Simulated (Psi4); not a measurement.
Psi4 1.11, PBE0/def2-svp: V(NH)(OH)(Me)2 ([CH3][V]([CH3])(=[NH])[OH]), 13 atoms. The geometry is a generated start, not checked to be a minimum at this level.

```yaml
task: energy
method: pbe0
basis: def2-svp
memory: 3 GB
maxiter: 100
keys_of_the_molecule_block: symmetry c1
scf_type: df (default)
guess: auto, which took SAD (default)
scf_initial_accelerator: adiis (default)
e_convergence: 1e-06 (default)
d_convergence: 1e-06 (default)
dft_radial_points: 75 (default)
dft_spherical_points: 302 (default)
basis_functions: 127
grid_points: 280035
```

```xyz
13

V      0.4569    -0.1270    -0.1455
N      0.2181    -0.9508    -1.4882
H      0.3046    -1.5124    -2.3347
O      1.9250     0.1771     0.4896
H      2.8752     0.1875     0.5980
C     -0.4610     1.6191    -0.5852
H     -0.9121     1.9373     0.3671
H     -1.2516     1.5415    -1.3382
H      0.2374     2.3990    -0.9057
C     -0.6691    -1.1921     1.1434
H     -0.5764    -2.2790     1.1060
H     -1.7159    -0.9354     0.9312
H     -0.4311    -0.8646     2.1623
```

Charge 0 and multiplicity 1 are set for this test and not shown to be the ground state.

One run each on 2 threads. Values of diis_max_vecs tried: 3, 6, 10 (default), 20.

Question: Predict the course of the SCF iterations along this series.

Answer: Fewest SCF iterations, within one of each other: 6 with 11, 10 (default) with 11, 20 with 11. The count rises to 50 at 3. All converge to one solution.

```
diis_max_vecs  SCF iterations            end
-------------  --------------  -------------
3                          50  same solution
6                          11  same solution
10 (default)               11  same solution
20                         11  same solution
```
